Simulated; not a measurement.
Take Bi in the A7 type structure (space group R-3m, No. 166; a = 4.533 Å, c = 11.654 Å (hexagonal axes)) as the base.

(Cell as relaxed with PBE-D3(BJ).)

Levels (PAW): PBE-D3(BJ) (420 eV, no spin-orbit coupling); r2SCAN+rVV10 (500 eV, no spin-orbit coupling).

Each level relaxes its own structure.

| base | PBE-D3(BJ) | r2SCAN+rVV10 |
|---|---|---|
| volume per atom | 34.57 Å³ | 35.48 Å³ |
| lattice parameter a | 4.533 Å | 4.521 Å |
| band gap | zero | zero |

The change: a free-standing slab of 2 layers (4 atoms, 2 a layer) is cut normal to the stacking axis, with 15 Å of vacuum and the in-plane cell relaxed.

```tsv
quantity	PBE-D3(BJ)	r2SCAN+rVV10
excess energy per area of both faces (slab less bulk energy over the cell's area: twice a surface energy) (uncertain by up to 0.04 J/m²)	0.80 J/m²	(withheld)
in-plane lattice parameter a	4.232 Å	(withheld)
thickness between the outermost nuclei	2.12 Å	(withheld)
shortest interatomic distance	3.006 Å	(withheld)
```

Task: What does r2SCAN+rVV10 give?

Result: 
- excess energy per area of both faces (slab less bulk energy over the cell's area: twice a surface energy) (uncertain by up to 0.04 J/m²), r2SCAN+rVV10: 0.56 J/m²
- in-plane lattice parameter a, r2SCAN+rVV10: 4.375 Å
- thickness between the outermost nuclei, r2SCAN+rVV10: 5.99 Å
- shortest interatomic distance, r2SCAN+rVV10: 3.029 Å

PBE-D3(BJ)'s excess energy per area of both faces lies 0.233 J/m² above r2SCAN+rVV10's; PBE-D3(BJ)'s in-plane lattice parameter a lies 0.143 Å below r2SCAN+rVV10's; PBE-D3(BJ)'s thickness between the outermost nuclei lies 3.87 Å below r2SCAN+rVV10's; PBE-D3(BJ)'s shortest interatomic distance lies 0.0238 Å below r2SCAN+rVV10's (0.8 %). The two levels end in clearly different cell shapes (a soft spacing or a collapse), which may drive these differences. Neither level is exact; r2SCAN+rVV10 is the comparison here, not a measurement.

The excess energy carries the mismatch between the slab's and the bulk's meshes. With Bi present, leaving out spin-orbit coupling can change the band edges. Whether these cells are dynamically stable was not tested. A zero or small gap of Bi can be the functional's error rather than a property of the material.
